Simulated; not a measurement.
## Habitual settings against a tight run: ZnCu₂SnS₄ (P1, 8 atoms in the cell)

Self-consistent single point.

```
ZnCu2SnS4
1.0
   -2.70514     2.70514     5.41121
    2.70514    -2.70514     5.41121
    2.70514     2.70514    -5.41121
Zn Cu Sn S
1 2 1 4
Direct
  0.75316   0.24661   0.49988
  0.99875   0.00378   0.99904
  0.24583   0.73716   0.49735
  0.50467   0.50372   0.00312
  0.36451   0.38130   0.48162
  0.64380   0.10968   0.01613
  0.88678   0.88176   0.50600
  0.10248   0.63599   0.99686
```

Computed with PBEsol, PAW files made with PBE (plane waves).

Base settings: basis.ecutwfc = 420 eV; kpoints.mp_grid.grid = 4 4 5; hamiltonian.xc = pbesol; hamiltonian.pseudopotentials = {kind: paw} (the program's default PAW files); scf.occupations.method = methfessel_paxton; scf.occupations.width = 0.136 eV.

Tight run (finer mesh or higher cutoff; not a proven limit): basis.ecutwfc: 420 eV → 590 eV; kpoints.mp_grid.grid: 4 4 5 → 6 6 7; scf.convergence.dr2_threshold: default (1e-07 eV) → 1e-09 eV. It gave pressure -0.92 GPa; largest force (vector length) 1.113 eV/Å.

Quick runs, as changes from the base:
- A: the base itself
- B: basis.ecutwfc: 420 eV → 250 eV; kpoints.mp_grid.grid: 4 4 5 → 3 3 3; hamiltonian.xc: pbesol → lda; scf.occupations.method: methfessel_paxton → fermi_dirac; scf.occupations.width: 0.136 eV → 0.5 eV [LDA (PW92)]
- C: basis.ecutwfc: 420 eV → 250 eV; kpoints.mp_grid.grid: 4 4 5 → 1 1 1; hamiltonian.xc: pbesol → lda [LDA (PW92)]
- D: basis.ecutwfc: 420 eV → 250 eV; kpoints.mp_grid.grid: 4 4 5 → 6 6 6; hamiltonian.xc: pbesol → lda; kpoints.mp_grid.shift: default → 0.5 0.5 0.5 [LDA (PW92)]
- E: basis.ecutwfc: 420 eV → 335 eV; kpoints.mp_grid.grid: 4 4 5 → 6 6 6; kpoints.mp_grid.shift: default → 0.5 0.5 0.5
- F: basis.ecutwfc: 420 eV → 210 eV; kpoints.mp_grid.grid: 4 4 5 → 4 4 4; scf.occupations.method: methfessel_paxton → cold; scf.occupations.width: 0.136 eV → 0.5 eV; kpoints.mp_grid.shift: default → 0.5 0.5 0.5; width narrowed by the program to 0.1310 eV

Energies are extrapolated to zero smearing width, which holds to low order in the width alone.

Dashes: time of A, B, C, F, under 30 s; energy of B, C, D, another energy zero.

† marks runs with another functional, U, potentials or spin treatment: their distance from the tight run is not a convergence error alone.

The count of work is k-points × plane waves × bands × iterations; it is no time. Core times come from one kind of shared machine and are given to one figure; runs under 30 s give none.

Pressures in the table are the program's without its Pulay estimate, at a fixed set of plane waves; the tight run's value above holds the estimate.

The starting cell comes from a database of computed structures (which also holds hypothetical and non-ambient phases and stackings), without a prior relaxation at this level. Its atoms were displaced at random from the sites of space group no. 82. Spin polarisation is off. In the base run, forces exceed 1 eV/Å. A gap is left out here, as mesh or smearing make it unsure.

```tsv
run	energy less tight (meV/atom)	pressure less tight (GPa)	largest miss in a force vector (eV/Å)	count of work / tight	core time / tight (rough)
A	2.3	-0.06	0.004	0.16	–
B†	–	-30.67	0.565	0.023	–
C†	–	-34.07	0.386	0.0020	–
D†	–	-32.74	0.127	0.18	0.2
E	11.1	-0.88	0.009	0.28	0.3
F	2634.5	-109.61	0.391	0.084	–
```

Among the runs at the tight run's level, the energy misses run from 2.3 to 2634.5 meV/atom.

Left out of this page: 2 runs of the series with a known weakness of the program.

Keys are those of the program.
